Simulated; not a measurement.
Start from RhSi (space group P2_13, No. 198; a = 4.718 Å; a cell from a computed database, its experimental status unchecked).

(Cell as relaxed with PBE.)

Levels (PAW, earlier PAW set): PBE (420 eV, without spin-orbit coupling); PBEsol (420 eV, no spin-orbit coupling).

Each level relaxes its own structure.

| quantity | PBE | PBEsol |
|---|---|---|
| volume per atom | 13.13 Å³ | ? |
| lattice parameter a | 471.8 pm | ? |
| band gap | zero | ? |

### Question
What does PBEsol give?

### Answer

- volume per atom, PBEsol: 12.75 Å³
- lattice parameter a, PBEsol: 467.3 pm
- band gap, PBEsol: zero

PBE's volume per atom lies 0.38 Å³ above PBEsol's (2.9 %); PBE's lattice parameter a lies 4.5 pm above PBEsol's (1.0 %); the two agree on the band gap. Neither level is exact; PBEsol is the comparison here, not a measurement.

Whether these cells are dynamically stable was not tested. The final runs are not spin-polarised.
